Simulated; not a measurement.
Start from HgSe in the zinc blende structure (space group F-43m, No. 216).

```xyz
2
Lattice="0.0000 3.1300 3.1300 3.1300 0.0000 3.1300 3.1300 3.1300 0.0000" Properties=species:S:1:pos:R:3 pbc="T T T"
Hg     0.0000     0.0000     0.0000
Se     4.6950     4.6950     4.6950
```

Cartesian axes are those of the cell as printed.

Computed with PBE, PAW, 420 eV (scalar-relativistic without spin-orbit coupling).

Base values:

Pressure: 0.0 GPa
Volume per atom: 30.66 Å³

One thing is altered: biaxial strain +2.00 %, plane normal [001], relaxed out of plane (Cartesian); in-plane vectors clamped, the third vector and the atoms free.

### Question
What does the calculation give for the energy relative to the base after the change?

### Answer
The energy grows by 2.7 meV/atom.

### Question
Predict the new valley order.

### Answer
The valley order (the lowest conduction-band minima on the path, energy above the VBM, named in the base's zone) comes out as Γ 0.03 eV; L along [1-1-1] 1.04 eV.

### Question
What does the calculation give for the pressure after the change?

### Answer
The pressure (mean of the normal stresses, compression positive) goes from zero to -0.5 GPa.

### Question
Predict the new volume per atom.

### Answer
The volume per atom grows by 0.31 Å³ to 30.97 Å³.

With Hg present, leaving out spin-orbit coupling can change the band edges. No phonon test of stability was made. The final runs are not spin-polarised. Gaps under 0.05 eV, about the width of the smearing, are given as zero.
